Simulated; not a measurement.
**A slab of composition MoP (14 atoms a cell, 20.7 Å from the lowest to the highest atom), built from the crystal MoP of space group 187, at the in-plane lattice given**

All values below come from PBE (plane waves to 420 eV, PAW).

Slab: 14 atoms; k 12x12x1, smearing 0.1 eV, dipole-corrected; 5 atoms held, the rest relaxed; held to the start's symmetry, so lower structures may exist; no spin, no spin-orbit, no U.

End structure:

```xyz
14
Lattice="3.2348 0.0000 0.0000 -1.6174 2.8014 0.0000 0.0000 0.0000 38.0000" Properties=species:S:1:pos:R:3 pbc="T T T"
Mo     0.0000     0.0000     9.5911
P      0.0000     1.8676     8.0000
Mo     0.0000     0.0000    12.7734
P      0.0000     1.8676    11.1823
Mo     0.0000     0.0000    15.9684
P      0.0000     1.8676    14.3646
Mo     0.0000     0.0000    19.1664
P      0.0000     1.8676    17.5591
Mo     0.0000     0.0000    22.3685
P      0.0000     1.8676    20.7646
Mo     0.0000     0.0000    25.5737
P      0.0000     1.8676    23.9855
Mo     0.0000     0.0000    28.6697
P      0.0000     1.8676    27.2576
```

The work function of the top face is 4.13 eV and the energy released by relaxation is 0.19 eV. The cost comes out as about 8 core-minutes (a rough figure).
